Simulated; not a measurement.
MgO2H2 (P-3m1, No. 164), treated with LDA (PAW).

Numerical settings: plane-wave cutoff 520 eV, 12×12×8 k mesh (along the axes of the cell as run), Fermi–Dirac smearing 0.01 eV, scalar-relativistic PAW data made under PBE.

Shape and atoms are relaxed at each volume.

Pressure at four volumes; x = ln(V/7.388 Å³). One pressure is withheld.

```json
[
 {"V (Å³/atom)": "7.093", "x": "-0.0407", "P (GPa)": "?"},
 {"V (Å³/atom)": "7.241", "x": "-0.0201", "P (GPa)": "1.51"},
 {"V (Å³/atom)": "7.388", "x": "0.0000", "P (GPa)": "0.00"},
 {"V (Å³/atom)": "7.684", "x": "0.0393", "P (GPa)": "-2.34"}
]
```

Pass a parabola P(x) through the three rows shown, estimate the bulk modulus and its pressure derivative near zero pressure, and predict the withheld pressure.

Slopes between the rows: (0.00 − (1.51))/(0.0000 − (-0.0201)) = -75.12 and (-2.34 − (0.00))/(0.0393 − (0.0000)) = -59.54 GPa. Their difference over the span 0.0594 is c = 15.58/0.0594 = 262.3 GPa, so P(x) = 1.51 + (-75.12)(x − (-0.0201)) + 262.3 (x − (-0.0201))(x − (0.0000)). At the middle row B = −dP/dx = −[-75.12 + 262.3 × 0.0201] = 69.8 GPa, and B′ = dB/dP = 2c/B = 7.5. At x = -0.0407 the parabola gives 3.28 GPa; the run gives 3.23 GPa. The Birch–Murnaghan fit to the energies at all volumes has B0 = 68.8 GPa and B′ = 6.9.

Note: the volume lies 9 % below that of the published cell; the bulk modulus comes from volumes at which shape and atoms were relaxed.
